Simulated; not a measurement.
Start of a relaxation of rock salt AgCl, (110) cell, strained to AgBr (held in plane at the lattice of AgBr):

```xyz
4
Lattice="4.1295 0.0000 0.0000 0.0000 5.8400 0.0000 0.0000 0.0000 3.8530" Properties=species:S:1:pos:R:3 pbc="T T T"
Ag     0.0000     0.0000     0.0000
Cl     0.0000     2.9200     0.0000
Ag     2.0648     2.9200     1.9265
Cl     2.0648     0.0000     1.9265
```

Calculation: PBE (plane waves to 420 eV, PAW). Spin–orbit coupling is left out. Its k-point mesh 8×5×8, Fermi–Dirac width 0.01 eV.

Held fixed: cell quantities a, b, angles; free forces relaxed under 0.01 eV/Å.

Problem. What does it relax into, and how much energy is released?

Solution. The energy falls by 0.009 eV, and the end has space group Immm, which the start had and the run cannot lower.

```xyz
4
Lattice="4.1295 0.0000 0.0000 0.0000 5.8400 0.0000 0.0000 0.0000 3.7527" Properties=species:S:1:pos:R:3 pbc="T T T"
Ag     0.0000     0.0000     0.0000
Cl     0.0000     2.9200     0.0000
Ag     2.0648     2.9200     1.8764
Cl     2.0648     0.0000     1.8764
```
